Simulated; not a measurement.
A periodic model of liquid or glassy (it is in mid-quench) Si24O47F2: The frame is taken from the quench, at a set temperature of 1440 K (mean kinetic temperature of the ramp that ends there 1555 K), run with the CHGNet potential and a short-range wall. O and F atoms were pushed apart under 1.9 Å during the dynamics, to hinder bonds among them. The volume is set by the preparation, not predicted. It is a model cell: composition and starting density were chosen by hand, and all elements were melted together. The stretch lasted under a few ps.

```xyz
73
Lattice="10.6037 0.0000 0.0000 0.0000 10.6037 0.0000 0.0000 0.0000 10.6037" Properties=species:S:1:pos:R:3 pbc="T T T"
Si     4.9009     8.7276     7.5123
Si     3.6057     2.5099     1.8926
Si     1.4571     5.1340     8.9606
Si     7.0851     7.9371     9.6943
Si     2.4043     7.8099     3.5838
Si     8.5810     5.3829     4.8749
Si     9.8497     0.4613     4.1979
Si     8.9375     1.1730     1.3362
Si     2.3992     8.1314     9.4171
Si     5.6377     6.1027     5.8426
Si     3.1690     3.0120     9.3460
Si     0.4083     2.0129     8.0872
Si    10.1050     8.9803     0.3766
Si     9.7361     7.9049     3.6070
Si     2.0180     1.8783     4.6397
Si     0.5043     3.9828     6.2548
Si     6.2237     1.1249     2.7336
Si     9.6534     3.6573    10.4565
Si     4.2457     9.9556     4.7605
Si     6.9874     5.0728     9.6014
Si     7.7382     2.3088     5.2956
Si     5.6038     3.3850     7.4050
Si     4.2234     5.4646     3.1682
Si     4.9686     6.8356     0.4640
O      4.9735     7.1514     6.8306
O      2.9588     4.6876     9.2605
O      4.9348     6.2731     1.9394
O      1.1454     8.9272    10.3097
O      3.2890     8.6930     8.0993
O      5.5023     5.5812    10.2091
O      9.5616     2.6419     1.0966
O      6.9087     4.1895     8.2370
O      7.4303     0.5662     1.5156
O      0.8879     4.7903     7.5024
O      3.9864     4.0259     2.3501
O      9.3913     9.4420     4.3054
O      1.7562     3.2707     5.6023
O      5.3815    10.3055     3.7034
O      2.8500     6.1515     3.4414
O      8.7548     8.5717     9.9508
O      2.9765     2.3722     0.3570
O      3.0505     0.5845     5.1796
O      6.2440     7.8254     0.3856
O     10.1456     4.9605     5.4362
O      5.0458     9.7609     6.2543
O      3.5542     7.6738     0.0386
O      1.8283     2.4817     8.7237
O      0.5152     4.6454    10.3193
O      6.7083     2.6007     6.5177
O      8.0820     3.8899     4.5785
O      8.0807     4.5850     0.0480
O      3.3114     8.6510     4.5360
O      2.3888     1.8829     2.8811
O      5.2404     5.4458     4.3702
O      7.7163     6.5329     9.0642
O     10.4431     2.4491     6.6089
O      8.7878     1.1560     5.2745
O      9.4029     0.8258     2.7444
O      9.6963     2.5721     9.1031
O      8.8086     6.5957     3.8951
O      0.7698     7.7142     4.1371
O      0.6488     0.8824     4.7465
O      4.9620     4.5328     6.4785
O      4.3913     2.6390     8.1815
O      4.9480     1.5459     1.8431
O      6.1852     8.8069     8.4926
O      6.6338     1.8140     4.0328
O      7.3875     6.2236     5.7825
O      9.7733     8.2921     1.8384
O      9.9593     0.1719     0.5004
O      1.5835     6.7967     8.7869
F      0.2945     0.3386     8.2005
F      2.4392     8.4388     1.9986
```

These are PBE, scalar-relativistic without spin-orbit coupling (plane waves to 420 eV, PAW) values and carry that method's errors. Sampling: the zone centre alone; Fermi-Dirac width 0.1 eV; no spin polarisation.

Problem. What static pressure (without the ions' kinetic part) does the frame have on this sampling and cutoff?

Solution. -5.33 GPa

Problem. Which atoms bear the largest forces, and how large is the r.m.s. force component?

Solution. Si4 (7.19 eV/Å along [0.83, 0.20, -0.52]), O37 (5.64 eV/Å along [0.66, -0.32, -0.68]), Si5 (5.50 eV/Å along [-0.71, -0.42, -0.57]), Si17 (5.47 eV/Å along [-0.17, -0.93, -0.32]), Si10 (5.27 eV/Å along [0.39, -0.90, 0.18]), Si12 (5.19 eV/Å along [-0.72, -0.52, 0.46]), Si14 (5.12 eV/Å along [0.59, 0.72, -0.37]), Si21 (5.11 eV/Å along [-0.68, 0.53, -0.51]). The r.m.s. component is 1.83 eV/Å.
